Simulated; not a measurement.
Consider interstitial H in K2GeF6 (P6_3mc), charge state +1. The step: a concerted move, in which H travels most; the atom moves 1.49 Å along (-0.18, -0.02, 0.11) of the unit cell; the moving atom starts with neighbours 2 F at 1.15 Å and ends with F at 1.04, F at 1.30 Å. A PBE band (plane-wave PAW, the Γ point alone, 72 host sites, 72 SCF runs with any check of the saddle's order, static, no finite-size correction) gives a forward barrier of 0.25 eV. The saddle point's order was not checked. The charge state is imposed; whether it is stable for some Fermi level was not computed. Sites that were not tried may lie lower.

Single points at the band's start and saddle point can refine it. Rough cost of one point, in units of the band's mean SCF on the same machine:

| Level | Cost of one point |
|---|---|
| PBE, a 2×2×2 k-point mesh shifted by half a step along c | about 10 |
| r2SCAN at 500 eV, the Γ point alone | about 4 |

Question: Which of these move the barrier by more than 0.1 eV, and how far does each move it?

Answer: Not one does. PBE, a 2×2×2 k-point mesh shifted by half a step along c: 0.00 eV; r2SCAN at 500 eV, the Γ point alone: -0.02 eV. Each functional is compared with PBE at the same k-points.

The program is a first-principles code.
